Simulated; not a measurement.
Consider ZrS2 in the CdI2 type structure (space group P-3m1, No. 164; layered, stacked along the Cartesian z axis).

```xyz
3
Lattice="3.6351 0.0000 0.0000 -1.8176 3.1481 0.0000 0.0000 0.0000 5.7198" Properties=species:S:1:pos:R:3 pbc="T T T"
Zr     0.0000     0.0000     0.0000
S      0.0000     2.0987     1.4605
S      1.8176     1.0494     4.2593
```

Cartesian axes are those of the cell as printed.

The values are results of DFT with PBE-D3(BJ), PAW potentials and a 420 eV plane-wave cutoff, spin-orbit coupling left out, earlier PAW set, not measurements.

Base values:

| Quantity | Result |
|---|---|
| Pressure | 0.0 kbar |

One thing is altered: compressive biaxial strain of 1.68 % in the plane normal to [001], as in epitaxy on a mismatched substrate; the out-of-plane cell vector and the atoms relax.

Problem. Predict the new pressure.

Solution. The pressure (mean of the normal stresses, compression positive) goes from zero to 19.1 kbar.

Problem. How does this affect the ratio −ε⊥/ε∥?

Solution. The ratio −ε⊥/ε∥ amounts to 0.36.

No phonon test of stability was made.
